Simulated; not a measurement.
Consider Ti in the hcp (Mg type) structure (space group P6_3/mmc, No. 194; a = 2.9389 Å, c = 4.6500 Å).

(Cell as relaxed with PBE.)

Levels (PAW, earlier PAW set): PBE (420 eV, no spin-orbit coupling); PBEsol (420 eV, spin-orbit coupling left out).

Each level relaxes its own structure.

```csv
base,PBE,PBEsol
volume per atom,17.39 Å³,16.72 Å³
lattice parameter a,2.939 Å,2.900 Å
band gap,zero,zero
```

The change: full substitution Ti → Ce, then cell and atoms are relaxed. The hcp cell of Ce is hypothetical: at ambient pressure cerium is fcc or double hcp.

```json
[
 {"quantity": "lattice parameter a", "PBE": "3.304 Å", "PBEsol": "3.126 Å"},
 {"quantity": "band gap", "PBE": "zero", "PBEsol": "zero"},
 {"quantity": "c/a ratio", "PBE": "1.725", "PBEsol": "1.796"}
]
```

PBE's lattice parameter a lies 0.1774 Å above PBEsol's (5.7 %); PBE's c/a ratio lies 0.0702 below PBEsol's; the two agree on the band gap. Neither level is exact; PBEsol is the comparison here, not a measurement.

The 4f electrons are in the valence with no U and their state was not checked, so volumes and moments can be off. No phonon test of stability was made. Starting moments died away, wholly or in part, for Ti → Ce; another magnetic solution may exist. The final runs are not spin-polarised.
